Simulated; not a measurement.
# A computed series for ZrSiO4: pressure series

Start from ZrSiO4 (space group I4_1/amd, No. 141; a = 6.624 Å, c = 5.989 Å).

Cell and atoms are relaxed at each pressure.

Computed with r2SCAN, PAW, 500 eV (no spin-orbit coupling).

| P (GPa) | V (Å³/atom) |
|---|---|
| -1.00 | 10.997 |
| 3.01 | 10.806 |
| 7.01 | 10.633 |
| 15.02 | 10.327 |
| 50.00 | 9.368 |
| 100.00 | 8.499 |

**Question.** Fit a third-order Birch–Murnaghan equation of state.

**Answer.** Least squares on P(V) = (3B₀/2)[(V₀/V)^(7/3) − (V₀/V)^(5/3)]·[1 + (3/4)(B₀′ − 4)((V₀/V)^(2/3) − 1)] gives V₀ = 10.94 Å³/atom, B₀ = 230 GPa and B₀′ = 4.3.

Between the base and pressure 15 GPa the gap moves from 5.25 eV to 5.61 eV, a mean slope of 24 meV/GPa.

Load acts through the strain it causes; cell and atoms are relaxed under it. No phonon test of stability was made. Competing high-pressure phases were not computed.
